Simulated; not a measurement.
# Carrier doping in CdSe

The reference is CdSe in the wurtzite structure (space group P6_3mc, No. 186; a = 4.383 Å, c = 7.154 Å).

Carriers are added at fixed cell with a uniform background; the Fermi–Dirac width is that of 300 K.

All numbers come from Kohn–Sham DFT with the PBE functional, run with PAW and 420 eV plane waves, spin-orbit coupling left out.

Notes on the quantities. Fermi level from band edge: Fermi level relative to the doped band's edge (positive inside the band; to 0.05 eV). The atomic displacements are tiny, and those under electron doping show no steady trend with density on the 16×16×8 k-mesh used.

```csv
variant,gap between the host's bands,Fermi level from band edge,largest internal atomic displacement
undoped,0.54 eV,–,–
electrons 2.0×10^21 cm⁻³,0.49 eV,+1.85 eV,0.001 Å
electrons 3.0×10^21 cm⁻³,0.46 eV,+2.05 eV,0.003 Å
electrons 5.0×10^21 cm⁻³,0.42 eV,+2.25 eV,0.002 Å
holes 2.0×10^21 cm⁻³,0.63 eV,+0.25 eV,0.002 Å
holes 3.0×10^21 cm⁻³,0.67 eV,+0.35 eV,0.002 Å
holes 5.0×10^21 cm⁻³,(withheld),(withheld),0.003 Å
```

### Question
Fill in the withheld entries from the trend.

### Answer

- holes 5.0×10^21 cm⁻³, gap between the host's bands: 0.75 eV
- holes 5.0×10^21 cm⁻³, Fermi level from band edge: +0.45 eV

Charged cell with a jellium background: band edges are those of the host's band count, energies are not comparable with the neutral cell, and many-body gap narrowing is missing. Relaxations started from symmetric cells, and stability against distortions was not tested.
